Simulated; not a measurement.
## (ZnSe)6/(HgS)6 zinc blende (001) superlattice on HgS (HgS held in this type, which need not be the stable form)

A (001) superlattice of 6 double layers of ZnSe and 6 of HgS (both in the zinc blende type), in-plane lattice that of HgS; the cell holds Zn6Se6Hg6S6; its two interfaces are unlike, and offsets are their mean (HgS held in this type, which need not be the stable form).

Level of theory: PBE (plane waves to 420 eV, PAW). No spin–orbit coupling; with elements this heavy it can move edges by tenths of an eV. Its k-point mesh 7×7×1, Fermi–Dirac width 0.01 eV.

| Quantity | Result |
|---|---|
| period | 34.23 Å |
| in-plane lattice vector | 4.237 Å |
| strain of bulk ZnSe held on this lattice, in plane and along the normal | +4.53 %, then -5.32 % |
| PBE gap of the superlattice over the mesh and listed points off it | under 0.05 eV, a closing that PBE's small gaps can cause |

```xyz
24
Lattice="4.2375 0.0000 0.0000 0.0000 4.2375 0.0000 0.0000 0.0000 34.2321" Properties=species:S:1:pos:R:3 pbc="T T T"
Zn     0.0000     0.0000    -0.0363
Se     2.1187     0.0000     1.3145
Zn     2.1187     2.1187     2.6665
Se     0.0000     2.1187     4.0247
Zn     0.0000     0.0000     5.3807
Se     2.1187     0.0000     6.7379
Zn     2.1187     2.1187     8.0945
Se     0.0000     2.1187     9.4513
Zn     0.0000     0.0000    10.8086
Se     2.1187     0.0000    12.1655
Zn     2.1187     2.1187    13.5256
Se     0.0000     2.1187    14.8644
Hg     0.0000     0.0000    16.5268
S      2.1187     0.0000    18.0254
Hg     2.1187     2.1187    19.5265
S      0.0000     2.1187    21.0222
Hg     0.0000     0.0000    22.5206
S      2.1187     0.0000    24.0170
Hg     2.1187     2.1187    25.5146
S      0.0000     2.1187    27.0120
Hg     0.0000     0.0000    28.5084
S      2.1187     0.0000    30.0065
Hg     2.1187     2.1187    31.5035
S      0.0000     2.1187    33.0128
```
